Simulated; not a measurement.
# Eu: element substitutions

The parent structure is Eu in the bcc (W type) structure (space group Im-3m, No. 229; a = 4.2360 Å; ferromagnetic).

Each row replaces one element on all its sites; cell and atoms are relaxed.

Calculations: DFT with PBEsol, PAW potentials and a 420 eV plane-wave cutoff, without spin-orbit coupling.

```
variant  shortest interatomic distance      density
-------  -----------------------------  -----------
base                           3.669 Å   6.64 g/cm³
Eu → Al                            [?]          [?]
Eu → Tl                        3.335 Å  11.88 g/cm³
Eu → Mg                        3.080 Å   1.79 g/cm³
```

**Question.** Complete the table.

**Answer.** 
- Eu → Al, shortest interatomic distance: 2.782 Å
- Eu → Al, density: 2.70 g/cm³

The magnetic state is the one reached from the starting moments; the real material's order can differ, and small cells can't hold many antiferromagnetic ones. The state of the 4f shell was not checked for lower solutions. No phonon test of stability was made. For Al and Mg in this form, whether it has been made was not checked. This is not the structure that Al has at room temperature and ambient pressure. This is not the structure that Tl has at room temperature and ambient pressure. This is not the structure that Mg has at room temperature and ambient pressure.
